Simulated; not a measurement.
**Carrier properties of BP under load (space group R3m)**

```
CELL_PARAMETERS angstrom
     -0.00398     2.25663     2.25663
      2.25663    -0.00398     2.25663
      2.25663     2.25663    -0.00398
ATOMIC_POSITIONS crystal
  B  0.99992 0.99992 0.99992
  P  0.25008 0.25008 0.25008
```

The numbers are results of PBEsol with spin-orbit coupling, rigid bands (plane waves, PAW), not measurements. Condition of this run: uniaxial stress along [111] of 1 GPa (compression positive) (the target of the relaxation). How the cell was made: cell and atoms relaxed with PBEsol, then loaded as said.

```yaml
band_gap: 1.09 eV
electron conductivity mass (300 K, dilute): 0.33 mₑ
hole conductivity mass (300 K, dilute): 0.42 mₑ
effective density of states N_c (300 K): 4.1e19 cm⁻³
effective density of states N_v (300 K): 1.8e19 cm⁻³
density_of_states_mass_electrons: 1.39 mₑ
density_of_states_mass_holes: 0.81 mₑ
Seebeck coefficient, n-type 1e19 cm⁻³, 300 K: -336 μV/K
best n-type power factor at 300 K for τ = 10 fs (along x, y or z, which are equal here; densities from 1e16 to 1e21 cm⁻³ tried, whether or not they can be reached): 19.7 μW/(cm·K²) at 1e20 cm⁻³
Seebeck coefficient, p-type 1e19 cm⁻³, 300 K: 323 μV/K
best p-type power factor at 300 K for τ = 10 fs (along x, y or z, which are equal here; densities from 1e16 to 1e21 cm⁻³ tried, whether or not they can be reached): 14.9 μW/(cm·K²) at 1e20 cm⁻³
```

Rigid bands; masses and Seebeck coefficients take one relaxation time τ for all states and one kind of carrier; polarons and phonon drag are left out.
